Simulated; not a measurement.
# Response to strain in Pb

Consider Pb in the fcc (Cu type) structure (space group Fm-3m, No. 225; a = 4.9341 Å; relaxed with 0.1 eV smearing). Axes: x, y, z lie along the cube axes.

Strains are applied to the cell and any free atomic positions relax; under biaxial strain the out-of-plane vector relaxes too.

Method: PBEsol, PAW, 420 eV (spin-orbit coupling left out).

Candidates:
(a) biaxial strain −0.83 %, plane normal [111], relaxed out of plane
(b) biaxial strain −2.50 %, plane normal [111], relaxed out of plane
(c) biaxial strain +2.08 %, plane normal [111], relaxed out of plane

Q: Order them by out-of-plane strain, lowest first.

A: (c) biaxial strain +2.08 %, plane normal [111], relaxed out of plane (-1.96 %), (a) biaxial strain −0.83 %, plane normal [111], relaxed out of plane (+0.75 %), (b) biaxial strain −2.50 %, plane normal [111], relaxed out of plane (+2.34 %)

No phonon test of stability was made.
